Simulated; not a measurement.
Data:

End structure of the (10-10) surface of wurtzite AlN in its 1x1 cell (cut with top plane Al + N, bottom plane Al + N), outermost plane spacing 0.90 Å in the ideal cut:

```yaml
crystal:
  lattice:
    - [3.13025, 0.00000, 0.00000]
    - [0.00000, 5.01816, 0.00000]
    - [0.00000, 0.00000, 22.50000]
  atoms:
    - { symbol: Al, position: [0.50000, 0.02195, 0.37164] }
    - { symbol: N, position: [0.50000, 0.37259, 0.36160] }
    - { symbol: Al, position: [0.00000, 0.49027, 0.39540] }
    - { symbol: N, position: [0.00000, 0.87092, 0.39923] }
    - { symbol: Al, position: [0.00000, 0.99616, 0.48254] }
    - { symbol: N, position: [0.00000, 0.37611, 0.48007] }
    - { symbol: Al, position: [0.50000, 0.49616, 0.51746] }
    - { symbol: N, position: [0.50000, 0.87611, 0.51993] }
    - { symbol: Al, position: [0.50000, 0.99027, 0.60460] }
    - { symbol: N, position: [0.50000, 0.37092, 0.60077] }
    - { symbol: Al, position: [0.00000, 0.52195, 0.62836] }
    - { symbol: N, position: [0.00000, 0.87259, 0.63840] }
```

Set-up: 12 atoms, Al6N6, 6.3 Å thick at the start (thin: gaps and levels are the slab's own); mesh 8x5x1; 0.025 eV smearing; dipole correction on; all atoms relaxed; start symmetry kept, larger cells not searched; no spin, no spin-orbit, no U.

Estimate the ionisation potential (bulk valence edge below the top vacuum level) that PBE returns for this input.

5.97 eV

Estimate the electron affinity (the ionisation potential less the bulk band gap) that PBE returns for this input.

1.93 eV

Give the surface energy (mean of both faces) at the level PBE.

2.10 J/m²
